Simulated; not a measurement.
## O on the 1x1 (10-10) surface of wurtzite AlN (cut with top plane Al + N), one in a 2x1 cell, started at the site 'top Al'

Host crystal: wurtzite AlN, with a band gap (PBE, scalar-relativistic without spin-orbit coupling).

Level of theory: r2SCAN, at the PBE geometry and the start's symmetry (plane waves to 500 eV, PAW).

Set-up: 33 atoms, 8.9 Å thick at the start under the adsorbate (thin: gaps and levels are the slab's own); mesh 3x4x1; 0.01 eV smearing; dipole correction on; single point; on the structure that PBE left under its start's symmetry; spin-polarised, no spin-orbit, no U, no dispersion correction. The cell's total moment ended at zero, but spin density of both signs remains and cancels (absolute magnetisation 2.07 μB), so this is a broken-symmetry state, not a non-magnetic one. The run was started with a moment that it did not keep, and the program's check for a lower electronic state was not made: a state with parallel spins may lie lower, which would make the adsorption energy more negative. It is one chosen start, not shown to be the lowest state of the adsorbate.

```yaml
adsorption energy against ½ O2(g) at the same level: 2.2 kJ/mol
change_of_the_step_from_the_bottom_to_the_top_vacuum_level_against_the_clean_slab: 1.90 eV
height of the binding atom over the mean of the host atoms within 0.3 Å of the top one: 1.874 Å
magnetic_moment_of_the_cell: 0.00 μB
nearest_host_atoms_of_the_binding_atom: Al at 1.76 Å, N at 2.96 Å, N at 3.09 Å
```

A negative adsorption energy means that the adsorbate is more stable on the surface than in its reference.
